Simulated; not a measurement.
Relaxation of the outer planes of the (10-11) surface of Y2C in its 1x1 cell (cut with top plane Y, bottom plane Y), outermost plane spacing 1.48 Å in the ideal cut (one of several cuts of this face), with 2 Y a cell over the bulk's ratio.

Calculation: PBE (plane waves to 420 eV, PAW).

Slab: 11 atoms, C3Y8, 10.7 Å thick at the start; k 11x6x1, smearing 0.1 eV, dipole-corrected; all atoms relaxed; held to the part of the start's symmetry that mesh and held atoms allow; no spin, no spin-orbit, no U.

| plane | atoms | bulk spacing to the next (Å) | relaxed spacing (Å) | change (%) | rumpling (Å) |
|---|---|---|---|---|---|
| 1 | Y | 1.477 | 1.304 | -11.8 | 0.00 |
| 2 | Y | 0.802 | 0.669 | -16.6 | 0.00 |
